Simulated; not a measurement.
## How far PBE and PBEsol part for FeO

The parent structure is FeO in the rock salt structure (space group Fm-3m, No. 225; a = 4.309 Å; ferromagnetic).

(Cell as relaxed with PBE.)

Levels (PAW): PBE (420 eV, without spin-orbit coupling); PBEsol (420 eV, scalar-relativistic without spin-orbit coupling).

Each level relaxes its own structure.

```csv
quantity,PBE,PBEsol
volume per atom,10.00 Å³,9.57 Å³
lattice parameter a,4.309 Å,4.246 Å
band gap,zero,zero
magnetic state,ferromagnetic,ferromagnetic
largest site moment,3.45 μB,3.42 μB
```

PBE's volume per atom lies 0.43 Å³ above PBEsol's (4.5 %); PBE's lattice parameter a lies 0.063 Å above PBEsol's (1.5 %); the two agree on the band gap and magnetic state. Neither level is exact; PBEsol is the comparison here, not a measurement.

No phonon test of stability was made. No Hubbard U is applied and the magnetic state is the run's own (FeO ferromagnetic); other magnetic orders, which need larger cells, were not tried and can change the gap. In its common phase, real FeO is an antiferromagnetic insulator at low temperature.
